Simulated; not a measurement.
The slab is Si(100) 2x1 dimer surface, one row of 4 dimers, 5 layers, bottom layer H-capped and fixed, every top atom capped by H; cell 7.7 x 15.3 Å; two neighbouring H replaced by SH; about 5 Å thick over the host's atoms, 24 atoms held; the lower dihydride is canted and the layers over it are shifted sideways by a few tenths of an Å, alike in all states. Method: PBE-D3(BJ) (plane waves to 420 eV, PAW). Sampling: 2x1x1 k points. The slab states were run without spin polarisation. Results hold for this slab, coverage and mesh. Each barrier is the saddle point's height over the relaxed start (climbing-image NEB, finished by a saddle search where needed); no vibrational corrections are included. The saddle order is not shown. The ends were relaxed from one prepared geometry each.

Step: H2S attacks the fragment of TMG (twice exchanged) and alkane forms. It starts from the surface left by an earlier step (the surface fragment of TMG exchanges a second ligand with a neighbouring S-H group), after CH4 has left. Bonds to break: Ga(a0)-C(a5), S(c0)-H(c1). Bonds to form or keep: Ga(a0)-S(c0), C(a5)-H(c1).

Relaxed start, atoms near the reaction:

```csv
atom,x (Å),y (Å),z (Å)
Si(1),9.350,4.455,7.581
Si(3),4.069,4.457,7.580
H(30),8.880,4.399,9.002
H(31),4.542,4.402,9.001
Si(32),9.321,8.325,7.632
Si(34),4.092,8.323,7.632
S(62),4.702,8.496,9.684
S(64),8.698,8.527,9.678
Ga(a0),6.710,7.462,9.949
C(a5),6.718,5.537,10.362
H(a6),6.716,4.945,9.441
H(a7),7.623,5.293,10.931
H(a8),5.819,5.288,10.938
S(c0),6.682,8.419,12.447
H(c1),7.553,7.514,12.954
H(c2),5.615,7.677,12.826
```

### Question
What does the calculation give for this step?

### Answer
Barrier 0.88 eV forward and 1.60 eV back, reaction energy -0.72 eV.

### Question
How long are the bonds that change, at the top of the path?

### Answer
```
pair          start (Å)  top (Å)  end (Å)
------------  ---------  -------  -------
Ga(a0)-C(a5)       1.97     2.16     3.58
Ga(a0)-S(c0)       2.67     2.46     2.22
C(a5)-H(c1)        3.37     1.49     1.09
S(c0)-H(c1)        1.35     1.65     3.68
```

Here TMG is trimethylgallium.
